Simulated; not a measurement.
Antifluorite Na2O

Calculation: PBE-D3(BJ) (PAW).

Numerical settings: plane-wave cutoff 520 eV, 10×10×10 k mesh, Fermi–Dirac smearing 0.01 eV, scalar-relativistic PAW data made under PBE.

Cell (relaxed at this level):

```cif
data_Na2O
_chemical_formula_sum 'Na2 O1'
_space_group_name_H-M_alt 'P 1'
_space_group_IT_number 1
_cell_length_a 3.88023
_cell_length_b 3.88023
_cell_length_c 3.88023
_cell_angle_alpha 60.000
_cell_angle_beta 60.000
_cell_angle_gamma 60.000
loop_
_space_group_symop_operation_xyz
  'x, y, z'
loop_
_atom_site_label
_atom_site_type_symbol
_atom_site_fract_x
_atom_site_fract_y
_atom_site_fract_z
_atom_site_occupancy
Na1 Na 0.25000 0.25000 0.25000 1
Na2 Na 0.75000 0.75000 0.75000 1
O1 O 0.00000 0.00000 0.00000 1
```

- bulk modulus = 51.3 GPa
- band gap = 2.11 eV
- smallest direct gap on the k points sampled = 2.12 eV
- pressure derivative B′ of the bulk modulus = 4.3

The computed numbers hold no vibrational or temperature effects.

The result took very roughly 24 core-seconds.
